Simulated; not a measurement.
Here is the system:

End structure of the (0001) surface of corundum in its 1x1 cell (cut with top plane 3 O, bottom plane 3 O), relaxed from an ideal cut (the real face may reconstruct), outermost plane spacing 0.85 Å in the ideal cut (one of several cuts of this face), with 3 O a cell over the bulk's ratio, from a spin-polarised start:

```
CELL_PARAMETERS angstrom
      4.80875     0.00000     0.00000
     -2.40438     4.16450     0.00000
      0.00000     0.00000    27.00000
ATOMIC_POSITIONS crystal
  O  0.63739 0.68070 0.29817
  O  0.31930 0.95669 0.29817
  O  0.04331 0.36261 0.29817
  Al 0.00000 0.00000 0.32918
  Al 0.33333 0.66667 0.34441
  O  0.31075 0.30560 0.37831
  O  0.99485 0.68925 0.37831
  O  0.69440 0.00515 0.37831
  Al 0.66667 0.33333 0.40977
  Al 0.00000 0.00000 0.42807
  O  0.97363 0.33349 0.45950
  O  0.66651 0.64014 0.45950
  O  0.35986 0.02637 0.45950
  Al 0.33333 0.66667 0.49086
  Al 0.66667 0.33333 0.50914
  O  0.64014 0.97363 0.54050
  O  0.33349 0.35986 0.54050
  O  0.02637 0.66651 0.54050
  Al 0.00000 0.00000 0.57193
  Al 0.33333 0.66667 0.59023
  O  0.30560 0.99485 0.62169
  O  0.00515 0.31075 0.62169
  O  0.68925 0.69440 0.62169
  Al 0.66667 0.33333 0.65559
  Al 0.00000 0.00000 0.67082
  O  0.95669 0.63739 0.70183
  O  0.68070 0.04331 0.70183
  O  0.36261 0.31930 0.70183
```

Model: 28-atom slab, Al10O18, 10.9 Å thick at the start, 6x6x1 mesh, Fermi-Dirac 0.025 eV, dipole correction, all atoms relaxed; symmetry of the start imposed; spin-polarised from one start with parallel moments (other orders not tried), ending with about 6.0 μB a cell; orders that need a larger cell were not tried, no spin-orbit, no U.

### Question
Predict the ionisation potential (bulk valence edge below the top vacuum level) from the program with PBE.

### Answer
9.52 eV

### Question
What is the computed gap of the slab on its k-mesh (PBE)?

### Answer
0.48 eV

### Question
Give the highest filled level below the top vacuum level at the level PBE.

### Answer
9.33 eV

### Question
What is the computed electron affinity (the ionisation potential less the bulk band gap) (PBE)?

### Answer
3.67 eV
